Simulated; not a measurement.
The reference is Li2O2 (space group P6_3/mmc, No. 194; a = 3.123 Å, c = 7.565 Å; with O–O pairs, as in a peroxide).

It is then changed as follows: a hydrostatic pressure of 0.7 GPa.

Levels (PAW): PBEsol (420 eV, without spin-orbit coupling); r2SCAN (500 eV, spin-orbit coupling left out); HSE06 (420 eV, no spin-orbit coupling).

At the geometry relaxed with PBEsol, these levels gave the following band gaps, in shuffled order: (a) 2.92 eV, (b) 2.21 eV, (c) 4.53 eV.

### Question
Match each gap to its level.

### Answer
(a) r2SCAN; (b) PBEsol; (c) HSE06.

Single points use the geometry relaxed with PBEsol. HSE06 was sampled on its mesh, a few special points and the semilocal edge points, so its gap is an upper bound. Load acts through the strain it causes; cell and atoms are relaxed under it. Whether these cells are dynamically stable was not tested.
